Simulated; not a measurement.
# Short convergence ladders for LiH (Fm-3m, 2 atoms in the cell)

```yaml
crystal:
  lattice:
    - [0.00000, 2.05020, 2.05020]
    - [2.05020, 0.00000, 2.05020]
    - [2.05020, 2.05020, 0.00000]
  atoms:
    - { symbol: Li, position: [0.00000, 0.00000, 0.00000] }
    - { symbol: H, position: [0.50000, 0.50000, 0.50000] }
```

Base method: PBE (plane waves, PAW).

Base settings: basis.ecutwfc = 420 eV; kpoints.mp_grid.grid = 10 10 10; hamiltonian.xc = pbe; hamiltonian.pseudopotentials = {kind: paw} (the program's default PAW files); scf.occupations.method = fermi_dirac; scf.occupations.width = 0.05 eV.

The count of work is k-points × plane waves × bands × iterations; it is no time. Core times come from one kind of shared machine, to one figure; runs under 30 s give none.

**The force threshold of a relaxation**

On LiH (I4mm, 2 atoms in the cell): one atom moved by 0.15 angstrom.

In this ladder: relax = atoms.

The mesh stays at the base's, so the ladder's end is converged at best in this setting alone.

Only quantities that move along the ladder and can be compared are tabulated.

```tsv
relax.f_tol	free energy less the last step's (meV/atom)	largest force left (eV/Å)	relaxation steps
0.2 eV/Å	5.29	0.1531	2
0.1 eV/Å	1.31	0.0695	2
0.05 eV/Å	0.00	0.0038	3
0.03 eV/Å	0.00	0.0038	3
0.02 eV/Å	0.00	0.0038	3
0.01 eV/Å	0.00	0.0038	4
0.005 eV/Å	0.00	0.0038	4
0.002 eV/Å	0.00	0.0002	4
0.001 eV/Å	0.00	0.0002	4
```

Coarsest relax.f_tol that holds the largest force left within 0.005 eV/Å of the last step, with all finer ones: 0.05 eV/Å; the step before is off by 0.069 eV/Å.

Coarsest relax.f_tol that holds the free energy within 0.2 meV/atom of the last step, with all finer ones: 0.05 eV/Å; the step before is off by 1.3 meV/atom.

**The size of the supercell around a displaced atom**

On LiH (Fm-3m, 4 atoms in the cell), and larger cells.

Steps: 2 x 1 x 1 supercell, one H atom moved by 0.02 angstrom along z; 2 x 2 x 1 supercell, one H atom moved by 0.02 angstrom along z; and so on, with the mesh thinned in proportion.

Only quantities that move along the ladder and can be compared are tabulated.

| atoms | largest change of a force by the displacement (eV/Å) | count of work / last | core time / last (rough) |
|---|---|---|---|
| 4 | 0.0350 | 0.023 | – |
| 8 | 0.0473 | 0.035 | – |
| 16 | 0.0471 | 0.047 | – |
| 24 | 0.0483 | 0.30 | 0.3 |
| 36 | 0.0495 | 0.36 | 0.2 |
| 54 | 0.0496 | 0.39 | 0.3 |
| 128 | 0.0499 | 1.0 | 1 |

Smallest size that holds the largest change of a force by the displacement within 0.001 eV/Å of the last step, with all finer ones: 36, at 0.36 of the last step's count of work and about 0.2 of the last step's time; the step before is off by 0.0016 eV/Å.

On the base run: the starting cell has typed, rounded lattice constants, without a prior relaxation at this level. Its lattice was rescaled by up to half a per cent.

Keys are those of the program.
